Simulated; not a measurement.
N on the 1x1 (111) surface of fcc Al, one in a 3x3 cell, energies for each (63.7 Å²). Energies are against ½ N2(g), without zero-point or thermal terms; each row is named by its start.

Calculation: PBE (plane waves to 420 eV, PAW).

Task: Which site binds most strongly?
(A) hollow Al-Al-Al over Al at depth 2.3 Å
(B) hollow Al-Al-Al over Al at depth 4.6 Å
(C) top Al

Result: B, hollow Al-Al-Al over Al at depth 4.6 Å. Adsorption energies: hollow Al-Al-Al over Al at depth 4.6 Å -1.21 eV; hollow Al-Al-Al over Al at depth 2.3 Å -1.00 eV; top Al 2.79 eV.
